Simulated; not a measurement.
A bare Ir wire along [111], 13 atoms a period, stretched and compressed along its axis from its relaxed period of 6.392 Å, atoms relaxed at each length.

These are PBE (plane waves to 420 eV, PAW) values and carry that method's errors. Mesh 1×1×10. No spin polarisation, so a magnetic state wasn't tested. Isolated but for its images some 11 Å away. An idealised model, cut from the bulk lattice. Symmetry and one short period hold its shape; lower forms weren't sought. Values not marked SOC lack spin–orbit coupling. Buckling under compression is shut out by symmetry and the short period. Energies are free energies at a Fermi–Dirac width of 0.05 eV, from the unstrained cell.

| strain (%) | energy (meV a period) | axial force (nN) |
|---|---|---|
| -3.0 | (withheld) | (withheld) |
| -1.5 | +56 | -1.90 |
| 0.0 | 0 | -0.01 |
| +1.5 | +53 | +1.75 |
| +3.0 | (withheld) | (withheld) |
| +6.0 | +805 | +6.44 |

Question: Fill in the missing entries.

Answer: 
- -3.0, energy (meV a period): +227
- -3.0, axial force (nN): -3.81
- +3.0, energy (meV a period): +209
- +3.0, axial force (nN): +3.44
